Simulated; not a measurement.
WC: x(Ge) = 0.5, 8 atoms, Cmc2_1

The parent structure is WC (space group P-6m2, No. 187; a = 2.898 Å, c = 2.828 Å).

The other end (x = 1) is WGe (space group P-6m2, No. 187; a hypothetical phase, not in the database extracts checked): 15.61 Å³/atom, gap zero; this end may not be an ambient phase.

Now apply this change: a fraction x = 0.5 of the C sites is given to Ge, ordered in a cell of 8 atoms (starting symmetry Cmc2_1) and fully relaxed.

The values are results of an electronic-structure code, PBEsol, PAW, cutoff 420 eV, without spin-orbit coupling, not measurements. k-mesh 11×11×9 (Γ-centred); smearing 0.05 eV (Fermi–Dirac), for the changed cell.

The volume per atom goes up by 3.33 Å³, from 10.29 Å³ to 13.62 Å³ and the density drops by 2.02 g/cm³ (15.81 g/cm³ → 13.79 g/cm³). The space group becomes Cmcm (No. 63) (base: P-6m2 (No. 187)) and the shortest interatomic distance drops by 0.156 Å to 2.035 Å. The cell leaves the WC structure type as it relaxes: each C ends with four nearest W neighbours instead of six, so the mixing energy and the volume deviation below include this rebuilding and aren't those of a WC-type solid solution. The band gap is still zero and the mixing energy is +0.39 eV/atom (to 0.01 eV only: unlike meshes or grids) (against an end that may be hypothetical). The deviation of the volume from the linear (Vegard-type) interpolation amounts to +5.2 %.

Final structure:

```
CELL_PARAMETERS angstrom
      3.76089    -2.76152     0.00000
      3.76089     2.76152     0.00000
      0.00000     0.00000     5.24626
ATOMIC_POSITIONS crystal
  W  0.90564 0.70712 0.75000
  W  0.29288 0.09436 0.75000
  W  0.09436 0.29288 0.25000
  W  0.70712 0.90564 0.25000
  C  0.00000 0.00000 0.00000
  Ge 0.50000 0.50000 0.00000
  C  0.00000 0.00000 0.50000
  Ge 0.50000 0.50000 0.50000
```

Each cell is one ordered arrangement of few atoms, which overstates ordering effects compared with a random alloy. Whether these cells are dynamically stable was not tested. The final runs are not spin-polarised.
